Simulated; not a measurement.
A structure of GaS on MoTe2 (MoTe2 trigonal-prismatic (1H); the planes next to the gap being Te below and S above; layers strained to one cell) off equilibrium:

```
CELL_PARAMETERS angstrom
      3.50361     0.00000     0.00000
     -1.75181     3.03422     0.00000
      0.00000     0.00000    29.36000
ATOMIC_POSITIONS crystal
  Te 0.66667 0.33333 0.30654
  Mo 0.33333 0.66667 0.36819
  Te 0.66667 0.33333 0.42984
  S  0.66667 0.33333 0.53542
  Ga 0.33333 0.66667 0.57255
  Ga 0.33333 0.66667 0.65634
  S  0.66667 0.33333 0.69346
```

These are PBE (plane waves to 420 eV, PAW) values and carry that method's errors. No spin–orbit coupling; the runs are not spin-polarised. Its k-point mesh 9×9×1, Fermi–Dirac width 0.01 eV. A dipole correction is on.

What forces act on the atoms (eV/Å, in the order given)?


```tsv
atom	Fx	Fy	Fz
Te1	0.000	0.000	-0.235
Mo2	0.000	0.000	-0.165
Te3	0.000	0.000	-0.709
S4	0.000	0.000	0.272
Ga5	0.000	0.000	0.731
Ga6	0.000	0.000	-0.411
S7	0.000	0.000	0.519
```
